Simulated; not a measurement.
An H-capped Ge nanowire along [110], 6 atoms a period besides the caps, relaxed period 4.209 Å, atoms relaxed at each strain.

| strain | energy (meV a period) | axial force (nN) |
|---|---|---|
| -0.015 | +13.6 | -0.71 |
| +0.015 | +12.7 | +0.63 |

These are PBE (plane waves to 420 eV, PAW) values and carry that method's errors. Mesh 1×1×8. No spin polarisation. One-dimensional cell, images about 11 Å apart. An idealised model, cut from the bulk lattice. It keeps the symmetry and period of its start, so it need not be a minimum against all distortions. Values not marked SOC lack spin–orbit coupling. Buckling under compression is shut out by symmetry and the short period. Energies are free energies at a Fermi–Dirac width of 0.02 eV, from the unstrained cell.

Largest distance between nuclei across the axis 7.3 Å.

### Question
Work out the axial stiffness dF/dε in two ways, and what it means for a modulus.

### Answer
From the forces: (+0.63 − (-0.71))/0.030 = 44.7 nN. From the energies: (E₊ + E₋)/(ε² c) = 0.0263 eV/(0.015² × 4.209 Å) = 27.77 eV/Å = 44.5 nN. The two agree to within 1 %. A modulus needs an area, which is a convention at this size: a disc as wide as the nuclei (7.3 Å) gives 107 GPa, one 2.5 Å wider 59 GPa.
